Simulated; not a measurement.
The parent structure is FeO in the rock salt structure (space group Fm-3m, No. 225; a = 4.246 Å; ferromagnetic; relaxed with 0.1 eV smearing). Axes: x, y, z lie along the cube axes.

Level of theory: Kohn–Sham DFT with the PBEsol functional, run with PAW and 420 eV plane waves, no SOC.

Modification: every lattice vector is shortened by 1.22 %, atoms relaxed at fixed cell.

**Question.** Predict the stress tensor and what it implies for the stiffness.

**Answer.** Stress of the strained cell less that of the base (GPa, compression positive):
```
    7.8     0.0     0.0
    0.0     7.8     0.0
    0.0     0.0     7.8
```

Then B = −ΔP/(ΔV/V₀) with ΔV/V₀ = -0.0362 gives secant stiffness values (nonlinear terms included at this strain): B ≈ 215 GPa.

As a check, the harmonic strain energy −½ V₀ Δσ:ε is 8.5 meV/atom; the computed energy rise is 8.2 meV/atom.

No phonon test of stability was made. No Hubbard U is applied and the magnetic state is the run's own (FeO ferromagnetic); small cells can't hold the antiferromagnetic order that many such compounds have, so gaps and moments can be off. In its common phase, real FeO is an antiferromagnetic insulator at low temperature.
